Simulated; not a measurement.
A periodic model of liquid or glassy (it is in mid-quench) Si$_{72}$Ge$_{24}$: The frame is taken from the quench, at a set temperature of 1232 K (mean kinetic temperature of the ramp that ends there 1213 K), run with the CHGNet potential and a short-range wall. The volume is set by the preparation, not predicted. It is a model cell: composition and starting density were chosen by hand, and all elements were melted together. Levels lie close to the Fermi energy in this frame, and no moments were tried. The stretch lasted under a few ps.

```xyz
96
Lattice="12.6115 0.0000 0.0000 0.0000 12.6115 0.0000 0.0000 0.0000 12.6115" Properties=species:S:1:pos:R:3 pbc="T T T"
Si     3.3490     1.2821     9.5994
Si     2.0259    11.0999    10.3803
Si     0.6806     0.8006     9.9184
Si     7.4253    11.3163     7.5199
Si    12.1716     9.6173     4.9223
Si     8.4812     8.2147     7.9391
Si    11.7415     9.6101    11.0482
Si     0.3570    11.9310    11.7963
Si     1.0503     3.8143     5.0303
Si     1.1536    10.9392     6.5767
Si    10.3302     8.2254     5.9102
Si    11.6845     3.2509     7.9926
Si     4.5410     6.0023    11.6055
Si    12.1635    12.4324     7.9980
Si     5.2332     9.0931     9.7315
Si     6.5837     7.3536     4.9548
Si     4.0136    11.1005    11.4174
Si     4.5500     1.9042     0.8480
Si     8.7698     3.4989    11.9766
Si     2.6633     6.6085     1.9659
Si     7.2024    12.1829    11.5395
Si     5.2531    11.3563     8.8844
Si     8.2006     5.1106     9.8672
Si     8.0955     1.0979     3.0309
Si    11.9213     7.8701     3.8088
Si     8.8364    10.1332    12.3079
Si     1.9977    12.5044     4.6732
Si     3.9774    11.4971     3.5841
Si     9.5751     5.7676     0.4255
Si     9.3152     3.7817     4.8469
Si     5.5907     1.3073     5.9305
Si     8.9645     1.5809     0.9405
Si    11.3448     1.6925     2.0292
Si     2.1152     2.6295     0.8119
Si     7.6920     2.8811     8.8416
Si     8.4813     0.4661     6.0875
Si    12.5173     5.4329     8.0575
Si    10.5192     4.9860    10.7836
Si    12.2702    12.4773     1.3150
Si     6.0552     4.7871     4.8844
Si     2.5150    10.2065     0.3363
Si     6.9229     7.0175    11.0404
Si     6.4333     0.1777     1.0813
Si     8.9490     8.1669     1.4321
Si    10.7370     5.0610     6.1004
Si     6.4192     1.2362     9.6296
Si     3.1641     8.9865     8.0479
Si     2.4467     7.7189    12.4477
Si     8.8391     5.9650     7.3754
Si    10.5539    11.9819     5.0389
Si    12.4397     5.9285     4.5235
Si     8.1531     5.0750     3.3220
Si    10.8874     1.4415     6.3036
Si     9.4787     7.0581     3.5934
Si     7.2301     6.7555     0.8715
Si    11.5114     3.6247     3.8418
Si     1.6691     4.7722    12.5092
Si     0.0241     1.9533    12.6048
Si     9.6723     2.6257    10.0483
Si     4.0300     2.8005     7.3408
Si     1.1367     9.5982     8.9090
Si    11.1572     7.7155    12.5749
Si     4.3979     4.9242     8.1035
Si     8.7067     0.3271     9.8720
Si     0.1937     6.5526     1.7568
Si     7.5585     2.8293     6.3809
Si     4.8159     8.5307    12.1865
Si     9.7104    10.4301     7.1173
Si    12.3430    11.8546     3.5423
Si    12.1170     3.1549    10.4644
Si     5.8587     4.4813     9.8683
Si    12.3164     4.2559     1.4867
Ge     5.0280     0.9448     3.4530
Ge     4.6674     3.2363     2.9081
Ge     6.6462     9.4961     0.9875
Ge     7.7593     9.7938     5.3296
Ge     4.1869     9.4713     5.6214
Ge     1.9191    10.4751     2.9797
Ge    10.1399    12.3094    11.9324
Ge     3.1959     7.7129     4.0299
Ge     3.2985     0.0735     7.6674
Ge     1.5345     6.3009     6.2852
Ge     9.4672     7.8293    10.4706
Ge     5.3461    11.5718     6.4014
Ge     2.7125     6.5772     8.6738
Ge     7.0497     4.0367     1.1832
Ge     7.7591     9.3071    10.0677
Ge     5.1108     7.1621     2.5879
Ge     0.4044     7.4600    10.9338
Ge     0.9547     2.3139     7.0349
Ge     1.1996     1.7984     3.1806
Ge     1.9469     3.9101     9.8964
Ge    10.4238    11.1378     9.3135
Ge     4.9465     2.4762    11.1046
Ge     5.8682     9.9692     3.4425
Ge     6.3087     6.0811     7.0536
```

These are PBE, scalar-relativistic without spin-orbit coupling (plane waves to 420 eV, PAW) values and carry that method's errors. Sampling: one k-point at (1/4, 1/4, 1/4); Fermi-Dirac width 0.1 eV; no spin polarisation. One k-point is coarse where levels lie close to the Fermi energy, as here: forces can move by some tenths of an eV/Å on a denser mesh.

Question: What static pressure (without the ions' kinetic part) does the frame have on this sampling and cutoff?

Answer: -1.26 GPa

Question: Give the forces on the atoms.

Answer: 
```
atom     Fx     Fy     Fz
----  -----  -----  -----
Si1   -0.50   1.34   1.25
Si2   -0.28   0.37  -0.12
Si3    0.75   0.38  -0.03
Si4    1.23   0.56   0.30
Si5    0.62   3.36   2.13
Si6    0.40   0.44  -0.74
Si7   -0.10   1.01  -0.09
Si8   -0.68  -0.86   0.18
Si9    0.21  -0.55  -0.24
Si10  -0.57   0.01   0.37
Si11  -0.84  -0.02  -0.20
Si12  -1.60   0.02   0.13
Si13   0.00   0.57  -0.20
Si14   0.13   0.09  -0.94
Si15  -0.72   0.01   0.24
Si16   0.02   0.32  -0.34
Si17   1.92   0.29   0.01
Si18   0.07  -0.22  -0.70
Si19  -0.43   0.37   0.79
Si20  -0.76  -0.71  -1.21
Si21  -0.21  -0.21  -0.08
Si22   0.22   0.87   0.80
Si23   0.63   0.72  -0.31
Si24  -0.98  -0.12   0.37
Si25  -0.99  -1.05  -3.65
Si26  -0.04  -0.15   0.18
Si27  -0.52  -0.09   0.47
Si28  -0.22  -0.41   0.34
Si29   0.49  -0.69   0.21
Si30  -0.54  -1.23   0.23
Si31  -0.14   1.39   0.02
Si32   0.22  -0.14  -0.45
Si33  -1.40   1.98   0.62
Si34   0.84  -0.22   0.69
Si35   0.39   1.27  -1.67
Si36   0.07   0.28   0.15
Si37   0.08   0.57   0.10
Si38   0.19   0.40   0.22
Si39   0.44  -2.11  -0.53
Si40   0.84  -0.39  -0.63
Si41  -0.66  -0.57   0.00
Si42  -0.34  -0.73   0.36
Si43   0.03   0.42   0.49
Si44   1.01   0.60   0.21
Si45   0.29   0.79   1.00
Si46  -1.17  -2.06   0.39
Si47   1.44  -0.19  -0.16
Si48   0.18   0.43   0.28
Si49  -0.29  -0.39   0.63
Si50  -0.60  -0.02   0.85
Si51   0.10  -2.25   1.08
Si52  -0.69  -0.06  -0.04
Si53   0.26  -0.33   0.68
Si54   0.18   1.16   0.24
Si55  -0.79  -0.83  -0.64
Si56   0.55  -0.39  -0.38
Si57   0.36   0.19   0.17
Si58  -0.15   0.46  -0.99
Si59   0.59  -0.92  -0.54
Si60  -0.52  -1.62  -0.19
Si61  -1.04  -0.22  -0.23
Si62  -0.29  -0.22   0.83
Si63   0.33   0.58  -0.08
Si64   0.80   0.09  -0.50
Si65  -0.09   1.11   0.19
Si66   0.03  -0.27  -0.33
Si67  -0.63   0.02  -0.76
Si68  -0.23  -0.55  -0.80
Si69   0.84  -0.52   0.40
Si70   0.27  -0.31   0.26
Si71  -0.61   0.04   0.71
Si72  -0.66  -0.26  -0.20
Ge73   1.19   0.27   0.76
Ge74  -0.34   1.61  -0.06
Ge75  -0.08   0.33   0.14
Ge76   0.10  -0.58  -0.11
Ge77  -0.39  -0.36   0.48
Ge78  -0.20  -0.89  -0.68
Ge79  -0.07   0.13   0.84
Ge80  -1.03   0.45   1.07
Ge81  -0.46  -1.11  -1.30
Ge82   0.39  -0.13  -0.36
Ge83   2.37  -1.88   0.41
Ge84  -0.38  -0.21  -0.80
Ge85  -0.29  -0.40   0.43
Ge86   0.04   0.43   0.44
Ge87  -2.27   2.10  -0.18
Ge88   1.16  -0.09  -0.32
Ge89   0.80  -0.62  -0.72
Ge90   1.50  -0.45  -0.73
Ge91   0.34   0.68  -0.15
Ge92   0.02   0.20   0.11
Ge93   0.47  -0.09   0.27
Ge94  -0.25   0.13   0.16
Ge95   0.42  -0.46  -0.22
Ge96   0.23   0.27  -0.11
```
(forces in eV/Å)
